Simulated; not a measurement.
Start of a relaxation of antipolar orthorhombic HfO2 with two Lu and one O vacancy, 48 sites, prepared with a machine-learned potential:

```
CELL_PARAMETERS angstrom
     10.21160     0.00000     0.00000
      0.00000    10.09349     0.00000
      0.00000     0.00000     5.26872
ATOMIC_POSITIONS crystal
  Lu 0.39015 0.12477 0.46222
  Hf 0.87620 0.11604 0.46247
  Hf 0.10622 0.87222 0.50812
  Hf 0.62113 0.87963 0.53732
  Hf 0.37842 0.87299 0.98823
  Hf 0.87236 0.88825 0.96391
  Lu 0.12556 0.12286 0.05274
  Hf 0.62648 0.11158 0.03453
  Hf 0.12467 0.38704 0.53921
  Hf 0.62998 0.38284 0.53566
  Hf 0.37449 0.61003 0.47009
  Hf 0.86996 0.61429 0.46154
  Hf 0.12153 0.61565 0.03276
  Hf 0.62430 0.61223 0.03361
  Hf 0.37554 0.38191 0.96101
  Hf 0.87937 0.38200 0.96124
  O  0.50017 0.47547 0.26251
  O  0.00001 0.48559 0.25390
  O  0.99935 0.52996 0.73517
  O  0.50208 0.51800 0.74203
  O  0.25033 0.53277 0.75968
  O  0.75100 0.52110 0.75908
  O  0.24856 0.47788 0.23282
  O  0.75063 0.47833 0.23680
  O  0.74686 0.02043 0.73756
  O  0.24906 0.97710 0.30268
  O  0.74989 0.97683 0.25929
  O  0.99331 0.97754 0.24149
  O  0.50586 0.97100 0.24633
  O  0.48736 0.01211 0.77664
  O  0.00831 0.01943 0.74822
  O  0.30112 0.29595 0.62916
  O  0.81156 0.28982 0.62607
  O  0.19185 0.70887 0.36032
  O  0.68756 0.70918 0.37397
  O  0.44169 0.70657 0.13491
  O  0.94505 0.71949 0.13231
  O  0.05908 0.30195 0.87549
  O  0.55730 0.28076 0.85623
  O  0.05204 0.21944 0.38241
  O  0.57612 0.21251 0.36015
  O  0.44116 0.78070 0.63818
  O  0.93048 0.78664 0.62699
  O  0.19187 0.81513 0.86150
  O  0.68807 0.78696 0.87897
  O  0.32127 0.20795 0.10758
  O  0.81588 0.20766 0.11839
```

Calculation: PBE (plane waves to 420 eV, PAW). Scalar-relativistic, without spin–orbit coupling. Its k-point mesh 2×2×4, Fermi–Dirac width 0.01 eV.

Held fixed: nothing of the cell; free forces relaxed under 0.03 eV/Å.

**Question.** What does it relax into, and how much energy is released?

**Answer.** The energy falls by 0.231 eV, and the end has space group P1.

```
CELL_PARAMETERS angstrom
     10.30026    -0.08084    -0.11012
     -0.07991    10.17977    -0.00772
     -0.05682    -0.00403     5.29157
ATOMIC_POSITIONS crystal
  Lu 0.39491 0.13480 0.47180
  Hf 0.87347 0.11600 0.46408
  Hf 0.10559 0.87488 0.51553
  Hf 0.62294 0.87964 0.52464
  Hf 0.39040 0.86008 0.95362
  Hf 0.87200 0.88807 0.96316
  Lu 0.12387 0.12408 0.06770
  Hf 0.62384 0.10907 0.02720
  Hf 0.12002 0.38935 0.54444
  Hf 0.63089 0.38200 0.53430
  Hf 0.37538 0.60205 0.46217
  Hf 0.87179 0.61425 0.46202
  Hf 0.12232 0.61758 0.04025
  Hf 0.62780 0.60961 0.03032
  Hf 0.37346 0.38226 0.95814
  Hf 0.87942 0.37925 0.96516
  O  0.50071 0.46926 0.25808
  O  0.00105 0.48870 0.25662
  O  0.99963 0.53033 0.73840
  O  0.50262 0.51454 0.73817
  O  0.25092 0.53874 0.76319
  O  0.75231 0.51958 0.76028
  O  0.24676 0.47769 0.23081
  O  0.75158 0.47556 0.23591
  O  0.74625 0.01918 0.73263
  O  0.23599 0.00299 0.39430
  O  0.74672 0.97516 0.25481
  O  0.99046 0.97748 0.24640
  O  0.49811 0.96840 0.23473
  O  0.49362 0.00742 0.76072
  O  0.00320 0.01966 0.75355
  O  0.29875 0.30439 0.62083
  O  0.81078 0.28894 0.62821
  O  0.19776 0.71483 0.36121
  O  0.69063 0.70807 0.36730
  O  0.44475 0.69834 0.12726
  O  0.94795 0.72156 0.14270
  O  0.05947 0.30255 0.87850
  O  0.55116 0.27508 0.83885
  O  0.04392 0.22548 0.38212
  O  0.58273 0.21207 0.34669
  O  0.44617 0.77325 0.62607
  O  0.92966 0.78350 0.64253
  O  0.19786 0.82575 0.87279
  O  0.68631 0.78477 0.87174
  O  0.32246 0.20474 0.09650
  O  0.81286 0.20650 0.11513
```
